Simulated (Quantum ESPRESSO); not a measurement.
# Input and output of a self-consistent single point for CoCl2 (R-3m, 3 atoms in the cell) (Quantum ESPRESSO)

Level of theory: PBEsol, PSlibrary PAW (PBE) pseudopotentials (plane waves; Quantum ESPRESSO).

Input:

```fortran
&CONTROL
 calculation = 'scf'
 prefix = 'run'
 outdir = './work'
 pseudo_dir = './'
 tprnfor = .true.
 tstress = .true.
/
&SYSTEM
 ibrav = 0
 nat = 3
 ntyp = 2
 ecutwfc = 50
 ecutrho = 300
 occupations = 'smearing'
 smearing = 'mp'
 degauss = 0.0073499
 nspin = 2
 starting_magnetization(1) = 0.333
 input_dft = 'pbesol'
/
&ELECTRONS
 conv_thr = 1.0d-10
 mixing_beta = 0.4
/
ATOMIC_SPECIES
Co    58.9332  Co.pbe-n-kjpaw_psl.1.0.0.UPF
Cl    35.4500  Cl.pbe-nl-kjpaw_psl.1.0.0.UPF
CELL_PARAMETERS {angstrom}
   1.77199999     1.02306467     5.81000000
  -1.77199999     1.02306467     5.81000000
   0.00000000    -2.04612934     5.81000000
ATOMIC_POSITIONS {alat}
Co    0.00000000    0.00000000    0.00000000
Cl    0.00000000    0.00000000    0.70741297
Cl    0.00000000    0.00000000    2.12223892
K_POINTS {automatic}
7 7 7  0 0 0
```

Output (repeated stretches shortened):

```
     file Co.pbe-n-kjpaw_psl.1.0.0.UPF: wavefunction(s)  4S 3D renormalized
     file Cl.pbe-nl-kjpaw_psl.1.0.0.UPF: wavefunction(s)  3S renormalized

     Message from routine setup:
     using ibrav=0 with symmetry is DISCOURAGED, use correct ibrav instead
     G-vector sticks info
     --------------------
     sticks:   dense  smooth     PW     G-vecs:    dense   smooth      PW
     Sum        1787    1193    377                37423    20311    3687

     bravais-lattice index     =            0
     lattice parameter (alat)  =      11.6403  a.u.
     unit-cell volume          =     426.4723 (a.u.)^3
     number of atoms/cell      =            3
     number of atomic types    =            2
     number of electrons       =        23.00
     number of Kohn-Sham states=           16
     kinetic-energy cutoff     =      50.0000  Ry
     charge density cutoff     =     300.0000  Ry
     scf convergence threshold =      1.0E-10
     mixing beta               =       0.4000
     number of iterations used =            8  plain     mixing
     Exchange-correlation= PBESOL
                           (   1   4  10   8   0   0   0)

     crystal axes: (cart. coord. in units of alat)
               a(1) = (   0.287673   0.166088   0.943217 )
               a(2) = (  -0.287673   0.166088   0.943217 )
               a(3) = (   0.000000  -0.332176   0.943217 )

     reciprocal axes: (cart. coord. in units 2 pi/alat)
               b(1) = (  1.738084  1.003483  0.353400 )
               b(2) = ( -1.738084  1.003483  0.353400 )
               b(3) = (  0.000000 -2.006966  0.353400 )

     ./Co.pbe-n-kjpaw_psl.1.0.0.UPF
     Pseudo is Projector augmented-wave + core cor, Zval =  9.0
     Shape of augmentation charge: PSQ
     Using radial grid of 1193 points,  6 beta functions with:
     Q(r) pseudized with 0 coefficients

     ./Cl.pbe-nl-kjpaw_psl.1.0.0.UPF
     Pseudo is Projector augmented-wave + core cor, Zval =  7.0
     Shape of augmentation charge: PSQ
     Using radial grid of 1157 points,  4 beta functions with:
     Q(r) pseudized with 0 coefficients

     atomic species   valence    mass     pseudopotential
     Co                9.00    58.93320     Co( 1.00)
     Cl                7.00    35.45000     Cl( 1.00)

     Starting magnetic structure
     atomic species   magnetization
     Co              0.333
     Cl              0.000

     12 Sym. Ops., with inversion, found

   Cartesian axes

     site n.     atom                  positions (alat units)
         1        Co     tau(   1) = (   0.0000000   0.0000000   0.0000000  )
         2        Cl     tau(   2) = (   0.0000000   0.0000000   0.7074130  )
         3        Cl     tau(   3) = (   0.0000000   0.0000000   2.1222389  )

     number of k points=    44  Methfessel-Paxton smearing, width (Ry)=  0.0073
                       cart. coord. in units 2pi/alat
        k(    1) = (   0.0000000   0.0000000   0.0000000), wk =   0.0029155
        k(    2) = (   0.0000000  -0.2867094   0.0504858), wk =   0.0174927
        k(    3) = (   0.0000000  -0.5734189   0.1009715), wk =   0.0174927
   [... 41 lines left out ...]

     Dense  grid:    37423 G-vectors     FFT dimensions: (  72,  72,  72)

     Smooth grid:    20311 G-vectors     FFT dimensions: (  54,  54,  54)

     Initial potential from superposition of free atoms

     starting charge      22.9997, renormalised to      23.0000

     Self-consistent Calculation

     iteration #  1     ecut=    50.00 Ry     beta= 0.40
     Davidson diagonalization with overlap
     ethr =  1.00E-02,  avg # of iterations =  4.8

     Threshold (ethr) on eigenvalues was too large:
     Diagonalizing with lowered threshold

     Davidson diagonalization with overlap
     ethr =  2.99E-04,  avg # of iterations =  3.9

     total energy              =    -315.59900867 Ry
     estimated scf accuracy    <       0.06209538 Ry

     total magnetization       =     3.00 Bohr mag/cell
     absolute magnetization    =     3.00 Bohr mag/cell

     iteration #  2     ecut=    50.00 Ry     beta= 0.40
     Davidson diagonalization with overlap
     ethr =  2.70E-04,  avg # of iterations =  2.3

     total energy              =    -315.61325015 Ry
     estimated scf accuracy    <       0.08869018 Ry

     total magnetization       =     3.00 Bohr mag/cell
     absolute magnetization    =     3.00 Bohr mag/cell

     iteration #  3     ecut=    50.00 Ry     beta= 0.40
     Davidson diagonalization with overlap
     ethr =  2.70E-04,  avg # of iterations =  2.2

     total energy              =    -315.62718770 Ry
     estimated scf accuracy    <       0.00788519 Ry

     total magnetization       =     3.00 Bohr mag/cell
     absolute magnetization    =     3.00 Bohr mag/cell

   [... 15 blocks of this kind left out ...]

     iteration # 19     ecut=    50.00 Ry     beta= 0.40
     Davidson diagonalization with overlap
     ethr =  1.62E-11,  avg # of iterations =  2.0

     total energy              =    -315.63120287 Ry
     estimated scf accuracy    <          3.7E-10 Ry

     total magnetization       =     3.00 Bohr mag/cell
     absolute magnetization    =     3.03 Bohr mag/cell

     iteration # 20     ecut=    50.00 Ry     beta= 0.40
     Davidson diagonalization with overlap
     ethr =  1.62E-12,  avg # of iterations =  3.5

     Magnetic moment per site  (integrated on atomic sphere of radius R)
     atom   1 (R=0.168)  charge=  7.2433  magn=  2.5284
     atom   2 (R=0.168)  charge=  5.4628  magn=  0.1796
     atom   3 (R=0.168)  charge=  5.4628  magn=  0.1796

     End of self-consistent calculation

 ------ SPIN UP ------------

          k = 0.0000 0.0000 0.0000 (  2503 PWs)   bands (ev):

   -11.2399 -10.3952  -1.1940   0.3465   0.3465   1.6644   2.3061   2.3061
     2.6348   2.6348   2.6618   3.8300   3.8300   7.8305   9.9315  13.1941

          k = 0.0000-0.2867 0.0505 (  2552 PWs)   bands (ev):

   -11.1114 -10.3532  -0.9811   0.2248   0.3649   1.3615   1.8657   2.0102
     2.4368   2.6194   2.8457   3.5732   3.7131   8.6003  10.7147  12.2566

   [... 42 blocks of this kind left out ...]

 ------ SPIN DOWN ----------

          k = 0.0000 0.0000 0.0000 (  2503 PWs)   bands (ev):

   -11.0189 -10.1706  -0.8144   1.6309   1.6309   2.8456   2.8456   2.8909
     3.9456   3.9456   4.5581   5.8555   5.8555   8.1994  10.1303  13.4813

          k = 0.0000-0.2867 0.0505 (  2552 PWs)   bands (ev):

   -10.8898 -10.1252  -0.6061   1.2783   1.6117   1.9739   2.5587   2.7291
     4.0118   4.1514   4.6421   5.7394   5.7940   8.9922  10.9375  12.5871

   [... 42 blocks of this kind left out ...]

     the Fermi energy is     4.5520 ev

!    total energy              =    -315.63120288 Ry
     estimated scf accuracy    <          4.4E-12 Ry
     smearing contrib. (-TS)   =       0.00039657 Ry
     internal energy E=F+TS    =    -315.63159945 Ry

     The total energy is F=E-TS. E is the sum of the following terms:
     one-electron contribution =     -35.85392321 Ry
     hartree contribution      =      35.49333387 Ry
     xc contribution           =     -45.76421890 Ry
     ewald contribution        =     -88.84110172 Ry
     one-center paw contrib.   =    -180.66568948 Ry

     total magnetization       =     3.00 Bohr mag/cell
     absolute magnetization    =     3.03 Bohr mag/cell

     convergence has been achieved in  20 iterations

     Forces acting on atoms (cartesian axes, Ry/au):

     atom    1 type  1   force =     0.00000000    0.00000000    0.00000000
     atom    2 type  2   force =     0.00000000    0.00000000    0.04705331
     atom    3 type  2   force =    -0.00000000   -0.00000000   -0.04705331

     Total force =     0.066543     Total SCF correction =     0.000003

          total   stress  (Ry/bohr**3)                   (kbar)     P=      -71.26
  -0.00046288   0.00000000   0.00000000          -68.09        0.00        0.00
  -0.00000000  -0.00046288   0.00000000           -0.00      -68.09        0.00
  -0.00000000  -0.00000000  -0.00052746           -0.00       -0.00      -77.59

   JOB DONE.
```

The run converged in 20 iterations.

The starting cell comes from a database of published, mostly measured structures (it also holds non-ambient and calculated ones), without a prior relaxation at this level. With one magnetic atom in the cell only a parallel order is possible. The Cl atoms sit at fractional coordinates of exactly 0.25 and 0.75, an idealised height that was not relaxed, and the forces on them exceed 1 eV/Å. The pressure of about -7 GPa belongs to these fixed positions, so it does not show by itself that the cell is away from its equilibrium volume.

Cost on one core of a shared machine: roughly 4 min.
